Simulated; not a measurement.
Response to strain in SnO

The parent structure is SnO (space group P4/nmm, No. 129; a = 3.769 Å, c = 4.557 Å; layered, stacked along the Cartesian z axis; relaxed with 0.1 eV smearing). Axes: x, y, z lie along a, b, c of the conventional cell.

Strains are applied to the cell, with the other cell strains held at zero, and any free atomic positions relax.

Computed with plane-wave PAW DFT at the PBEsol-D3(BJ) level (unnamed code 420 eV), no SOC.

Notes on the quantities. energy relative to the base: free energy F. largest internal atomic displacement: the dash at +0.60 % stands for a small shift below 0.01 Å, not for none.

```csv
change,largest internal atomic displacement,volume per atom,energy relative to the base
base,–,16.18 Å³,0 meV/atom
uniaxial strain ε_xx = +0.60 %,–,16.28 Å³,+0.2 meV/atom
uniaxial strain ε_xx = +1.20 %,0.010 Å,16.37 Å³,+0.7 meV/atom
uniaxial strain ε_xx = +1.80 %,…,16.47 Å³,…
uniaxial strain ε_xx = +2.40 %,0.021 Å,16.57 Å³,+2.9 meV/atom
uniaxial strain ε_xx = +3.00 %,0.026 Å,16.66 Å³,+4.5 meV/atom
```

Task: Complete the table.

Result: 
- uniaxial strain ε_xx = +1.80 %, largest internal atomic displacement: 0.016 Å
- uniaxial strain ε_xx = +1.80 %, energy relative to the base: +1.7 meV/atom

No phonon test of stability was made. The final runs are not spin-polarised.
